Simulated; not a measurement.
# CaS: response to strain

Start from CaS in the rock salt structure (space group Fm-3m, No. 225).

```xyz
2
Lattice="0.0000 2.8166 2.8166 2.8166 0.0000 2.8166 2.8166 2.8166 0.0000" Properties=species:S:1:pos:R:3 pbc="T T T"
Ca     0.0000     0.0000     0.0000
S      2.8166     2.8166     2.8166
```

Cartesian axes are those of the cell as printed.

Strains are applied to the cell and any free atomic positions relax; under biaxial strain the out-of-plane vector relaxes too.

Computed with plane-wave PAW DFT at the PBEsol level (unnamed code 420 eV), no spin-orbit coupling.

```tsv
variant	smallest direct gap	band gap	out-of-plane strain
base	3.00 eV	2.16 eV	–
biaxial strain −2.50 %, plane normal [001], relaxed out of plane	2.84 eV	2.02 eV	+0.85 %
biaxial strain −2.00 %, plane normal [001], relaxed out of plane	2.88 eV	2.05 eV	+0.68 %
biaxial strain −1.50 %, plane normal [001], relaxed out of plane	2.91 eV	2.08 eV	+0.51 %
biaxial strain −1.00 %, plane normal [001], relaxed out of plane	2.94 eV	2.11 eV	+0.33 %
biaxial strain −0.50 %, plane normal [001], relaxed out of plane	2.97 eV	2.13 eV	+0.16 %
biaxial strain +0.50 %, plane normal [001], relaxed out of plane	3.01 eV	2.17 eV	-0.17 %
biaxial strain +1.00 %, plane normal [001], relaxed out of plane	3.01 eV	2.19 eV	-0.33 %
biaxial strain +1.50 %, plane normal [001], relaxed out of plane	3.01 eV	2.20 eV	-0.49 %
biaxial strain +3.00 %, plane normal [001], relaxed out of plane	3.02 eV	2.24 eV	-0.97 %
```

No phonon test of stability was made.
